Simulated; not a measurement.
Input and output of a self-consistent single point for Fe3Ge (Fm-3m, 4 atoms in the cell) (unnamed code).

Computed with LDA (PW92), PAW files made with PBE (plane waves; the unnamed code).

```xyz
4
Lattice="0.0000 2.8537 2.8537 2.8537 0.0000 2.8537 2.8537 2.8537 0.0000" Properties=species:S:1:pos:R:3 pbc="T T T"
Fe     2.8537     2.8537     2.8537
Fe     1.4269     1.4269     1.4269
Fe     4.2806     4.2806     4.2806
Ge     0.0000     0.0000     0.0000
```
Moments meant for the start (each program seeds them in its own way; μB, in the order of the atoms Fe Fe Fe Ge): 4.0 4.0 4.0 0.0.

Reference input (self-consistent single point, DFT, PBEsol, plane waves, PAW files made with PBE): kpoints.mp_grid.grid = 7 7 7; hamiltonian.xc = pbesol; hamiltonian.pseudopotentials = {kind: paw} (the program's default PAW files); magnetization.spin_polarized = true; scf.occupations.method = gaussian; scf.occupations.width = 0.136 eV. This run's input differs from it in these lines:

Unnamed-code input:
```diff
@@ -13,3 +13,3 @@
 hamiltonian:
-  xc: pbesol
+  xc: lda
   pseudopotentials: { paw: { folder: ./paw }, kind: paw }
```

Log, with long lists cut:

```
SCF iter   1: F=—  HF=-17476.181677 eV  |F-HF|=—  |Δ(HF+E_count)|=         —  Δρ=2.16e-1 (↑2.16e-1 ↓1.32e-1)  dr2=3.20e0  dr2_m=1.26e1  M=5.891 μB ∫|m|=6.073 μB  β_m=0.30  ethr=3.10e-3  ⟨swp⟩=6.5  Hψ=6303  notcnv=0  defer=2
Mixer restart at iter 1: flushing history
all-band conjugate gradients solve this SCF's bands
preconditioner: auto → Kerker (q_TF=auto, 2.862 Å⁻¹)
   [... lines left out ...]
SCF iter  14: F=—  HF=-17476.124634 eV  |F-HF|=—  |Δ(HF+E_count)|=   8.32e-8  Δρ=1.20e-5 (↑4.32e-6 ↓1.20e-5)  dr2=9.48e-8  dr2_m=9.80e-9  M=5.138 μB ∫|m|=5.411 μB  β_m=0.89  ethr=6.14e-11  ⟨swp⟩=2.3  Hψ=2594  notcnv=0  defer=180
SCF iter  15: F=-17476.124634 eV  HF=-17476.124634 eV  |F-HF|=9.15e-9  |Δ(HF+E_count)|=   1.87e-8  Δρ=3.58e-6 (↑9.11e-7 ↓3.58e-6)  dr2=1.05e-8  dr2_m=9.51e-10  M=5.138 μB ∫|m|=5.411 μB  ethr=6.14e-11  ⟨swp⟩=6.8  Hψ=7552  notcnv=0
SCF 1 converged in 15 iterations: F = -17476.124634 eV  dr2 = 1.05e-8
Magnetization: 5.1383 μB (33.5692 up, 28.4308 down)
Absolute magnetization: 5.4116 μB (∫|ρ↑−ρ↓|, with the PAW one-centre terms)
Spin contamination: 0.0641 ħ² per cell (⟨S²⟩ above its minimum at these occupations)
Per-site moments (μB) at R_I (Å): [(2.530450945808161, 1.0194539608964575), (1.3404999172264636, 1.0194539608964575), (1.340499917226464, 1.0194539608964577), (-0.038887519236957976, 1.0194539608964577)]
Free energy (F): -17476.124634 eV
Internal energy: -17476.099514 eV  (E = F + TS)
E sigma→0 (E₀):  -17476.112074 eV
Entropy (-TS):   -0.025120 eV (-6.280 meV/atom)
Fermi energy:    18.160200 eV
--- Forces (eV/Å), atoms counted from 1 ---
  atom   1  Fe     0.00000000    -0.00000000    -0.00000000
   [... zero for the other atoms too ...]
--- Stress (GPa, compression-positive) ---
      -15.349984       0.000000      -0.000000
       -0.000000     -15.349984       0.000000
       -0.000000       0.000000     -15.349984
  P = ⅓ Tr σ = -15.3500 GPa (-153.500 kbar)
  The stress holds the Pulay correction. Without it, at fixed plane waves, as pw.x and ABINIT print it: P = -15.4728 GPa
```

The run converged in 15 iterations. Against the reference run the pressure goes from -8.01 to -15.35 GPa and the size of the net moment goes from 1.33 to 1.28 μB/atom.

The starting cell comes from a database of computed structures (which also holds hypothetical and non-ambient phases and stackings), without a prior relaxation at this level. Its lattice was rescaled by a random factor within 2.5 % of one. The magnetic order is the one reached from the typed start; others were not searched systematically. With a pressure of about -15 GPa the cell is away from its equilibrium volume at this level. The unnamed code's pressure includes its estimate of the finite-basis (Pulay) stress.
